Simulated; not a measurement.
# NH3 on the 1x1 (101) surface of anatase TiO2 (cut with top plane O), one in a 2x1 cell, started at the site 'bridge O-O (span 2.8 Å)'

Host crystal: anatase TiO2, with a band gap (PBE, scalar-relativistic without spin-orbit coupling).

Level of theory: r2SCAN, at the PBE geometry (plane waves to 500 eV, PAW).

Set-up: 40 atoms, 9.4 Å thick at the start under the adsorbate (thin: gaps and levels are the slab's own); mesh 3x4x1; 0.01 eV smearing; dipole correction on; single point; no symmetry held, on the structure that PBE left; no spin, no spin-orbit, no U, no dispersion correction. At the end it is bonded to Ti. In PBE it is, or lies within 0.03 eV of, the lowest of the starts that converged; the order may differ at this level.

```json
{
  "adsorption energy against NH3(g) at the same level": "-1.01 eV",
  "gap_of_the_slab_on_its_k_mesh": "2.87 eV",
  "highest_filled_level_below_the_top_vacuum_level": "5.83 eV",
  "change_of_the_step_from_the_bottom_to_the_top_vacuum_level_against_the_clean_slab": "-2.00 eV",
  "height of the binding atom over the mean of the host atoms within 0.3 Å of the top one": "1.343 Å",
  "nearest_host_atoms_of_the_binding_atom": "Ti at 2.33 Å, O at 2.80 Å, O at 2.88 Å",
  "note": "in the relaxation the adsorbate left its starting site by 1.7 Å",
  "cost": "roughly 7 core-minutes"
}
```

A negative adsorption energy means that the adsorbate is more stable on the surface than in its reference.
